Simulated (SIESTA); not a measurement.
Several settings converged on a (111) slab of Mg2Ge (cut from a parent of space group no. 225; 9 atoms in the cell)

```
CELL_PARAMETERS angstrom
      4.50486     0.00000     0.00000
      2.25243     3.90132     0.00000
      0.00000     0.00000    23.19549
ATOMIC_POSITIONS crystal
  Ge 0.00000 0.00000 0.34142
  Ge 0.33333 0.33333 0.50000
  Ge 0.66667 0.66667 0.65857
  Mg 0.66667 0.66667 0.30178
  Mg 0.33333 0.33333 0.38107
  Mg 0.00000 0.00000 0.46036
  Mg 0.66667 0.66667 0.53964
  Mg 0.33333 0.33333 0.61893
  Mg 0.00000 0.00000 0.69822
```

Base method: SIESTA with GGA PBE, numerical atomic orbitals DZP, PseudoDojo PBE standard norm-conserving potentials (rewritten from UPF to PSML).

Base settings: XC.functional = GGA; XC.authors = PBE; potentials = PseudoDojo PBE standard; PAO.BasisSize = DZP; PAO.EnergyShift = 0.01 Ry; MeshCutoff = 300 Ry; kgrid.MonkhorstPack = 5 5 1; OccupationFunction = FD; ElectronicTemperature = 116.05 K; MaxSCFIterations = 150.

**The vacuum**

The mesh stays at the base's, so the ladder's end is converged at best in this setting alone.

Only quantities that move along the ladder and can be compared are tabulated; forces are left out, as grid noise moves with the cell.

```csv
vacuum between outermost atoms (Å),free energy less the last step's (meV/atom),gap on the mesh (eV)
3.0,-83.91,0.325
4.0,-26.82,0.123
5.0,-6.52,0.276
6.0,-0.41,0.552
7.0,-0.16,0.546
8.0,-0.92,0.546
10.0,-0.78,0.546
12.0,0.11,0.546
14.0,-0.34,0.546
17.0,-0.02,0.546
20.0,-0.23,0.546
25.0,-0.61,0.546
30.0,0.00,0.546
```

Smallest vacuum between outermost atoms (Å) that holds the free energy within 5 meV/atom of the last step, with all finer ones: 6.0; the step before is off by 6.5 meV/atom.

Smallest vacuum between outermost atoms (Å) that holds the gap on the mesh within 0.02 eV of the last step, with all finer ones: 6.0; the step before is off by 0.27 eV.

**The cutoff of the real-space grid**

The mesh stays at the base's, so the ladder's end is converged at best in this setting alone.

Only quantities that move along the ladder and can be compared are tabulated.

| MeshCutoff | free energy less the last step's (meV/atom) | largest difference of a force vector from the last step's (eV/Å) |
|---|---|---|
| 150 Ry (163 Ry used) | -71.06 | 0.254 |
| 210 Ry (235 Ry used) | -26.25 | 0.178 |
| 255 Ry (291 Ry used) | -13.02 | 0.056 |
| 300 Ry (321 Ry used) | -5.67 | 0.064 |
| 360 Ry (374 Ry used) | -4.87 | 0.078 |
| 450 Ry (454 Ry used) | -2.66 | 0.051 |
| 600 Ry (654 Ry used) | 0.00 | 0.000 |

Coarsest MeshCutoff that holds the forces within 0.02 eV/Å: not settled: the last two steps still differ by 0.051 eV/Å, over half the tolerance, so the ladder does not show it.

Coarsest MeshCutoff that holds the free energy within 2 meV/atom: not settled: the last two steps still differ by 2.7 meV/atom, over half the tolerance, so the ladder does not show it.

On the base run: the starting cell has typed, rounded lattice constants, without a prior relaxation at this level. The slab is cut from that crystal, and its faces are unrelaxed. Its lattice was rescaled by up to half a per cent. Spin polarisation is off, though cut faces can carry moments; a gap of a slab can lie between surface states. Values carry the incompleteness of an atom-centred basis. Another mesh or the band path of this cell gives a smaller gap, so this value is not converged in the mesh.

Left out of this page: 1 run of the series unsound by tests on forces, stress, charge or solver warnings; 1 run of the series outside the window shown, repeating another row's setting, or not comparable.
